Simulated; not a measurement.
## HgTe: response to strain

The reference is HgTe in the zinc blende structure (space group F-43m, No. 216).

```
CELL_PARAMETERS angstrom
      0.00000     3.32546     3.32546
      3.32546     0.00000     3.32546
      3.32546     3.32546     0.00000
ATOMIC_POSITIONS crystal
  Te 0.25000 0.25000 0.25000
  Hg 0.00000 0.00000 0.00000
```

Cartesian axes are those of the cell as printed.

Strains are applied to the cell and any free atomic positions relax.

Calculations: unnamed code, PBE, PAW, cutoff 420 eV, without spin-orbit coupling.

Candidates:
(a) isotropic strain −5.95 %
(b) strain tensor (xx, yy, zz, yz, xz, xy) = (−0.21, −1.21, +0.60, −0.05, +0.20, −0.55) %
(c) isotropic strain −0.25 %

Notes on the quantities. energy relative to the base: free energy F.

Q: Order them by energy relative to the base, lowest first.

A: (c) isotropic strain −0.25 % (+0.2 meV/atom), (b) strain tensor (xx, yy, zz, yz, xz, xy) = (−0.21, −1.21, +0.60, −0.05, +0.20, −0.55) % (+0.9 meV/atom), (a) isotropic strain −5.95 % (+162 meV/atom)

A case with no gap was solved on a k-mesh chosen for an insulator, which is coarse for it. Whether these cells are dynamically stable was not tested. All final runs are without spin polarisation.
